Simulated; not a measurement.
For HgBr (I4/mmm, No. 139), PBEsol (PAW) gives:

```
Item                  Result
------------------  --------
lattice constant a   4.611 Å
c axis length       11.174 Å
```

Question: What does r²SCAN-D4 (plane waves, PAW) give for the same quantities?

Answer: 
- lattice constant a: 4.666 Å (grows by 1.2 %)
- lattice parameter c: 11.264 Å (rises by 0.8 %)

Changes are worked out from the printed values.

Unless a cell is named, each level is at its own relaxed cell (PBEsol 29.70, r²SCAN-D4 30.66 Å³/atom).

Levels without +SOC leave out spin–orbit coupling, which shifts energies and cells of such heavy elements.

The program's density-functional and Hartree–Fock values are scalar-relativistic unless marked +SOC, with PAW data made under PBE.
